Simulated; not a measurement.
## Carrier properties of WO3 under load (space group P4/mmm)

Here is the system:

```yaml
crystal:
  lattice:
    - [3.78852, 0.00000, 0.00000]
    - [0.00000, 3.78852, 0.00000]
    - [0.00000, 0.00000, 3.80091]
  atoms:
    - { symbol: W, position: [0.00000, 0.00000, 0.00000] }
    - { symbol: O, position: [0.00000, 0.00000, 0.50000] }
    - { symbol: O, position: [0.50000, 0.00000, 0.00000] }
    - { symbol: O, position: [0.00000, 0.50000, 0.00000] }
```

The numbers are results of PBEsol with spin-orbit coupling, rigid bands (plane waves, PAW), not measurements. Condition of this run: biaxial stress xx = yy = 2 GPa (compression positive) (the target of the relaxation). Geometry: cell and atoms relaxed with PBEsol, then loaded as said.

- band gap: 0.40 eV
- electron conductivity mass (300 K, dilute): 0.26 (x), 0.26 (y), 0.27 (z) mₑ
- hole conductivity mass (300 K, dilute): 2.1 (x), 2.1 (y), 1.70 (z) mₑ
- effective density of states N_c (300 K): 7.2e18 cm⁻³
- effective density of states N_v (300 K): 5.8e20 cm⁻³
- density-of-states mass, electrons: 0.43 mₑ
- density-of-states mass, holes: 8.1 mₑ
- Seebeck coefficient, n-type 1e19 cm⁻³, 300 K: -218 μV/K
- best n-type power factor at 300 K for τ = 10 fs (best axis; densities from 1e16 to 1e21 cm⁻³ tried, whether or not they can be reached): 24 μW/(cm·K²) at 3e20 cm⁻³
- Seebeck coefficient, p-type 1e19 cm⁻³, 300 K: 569 μV/K

Rigid bands; masses and Seebeck coefficients take one relaxation time τ for all states and one kind of carrier; polarons and phonon drag are left out.

WO3 under load (space group P4/mmm) is not the form stable at room temperature and pressure; it is a metastable, high-pressure, high- or low-temperature or hypothetical form.
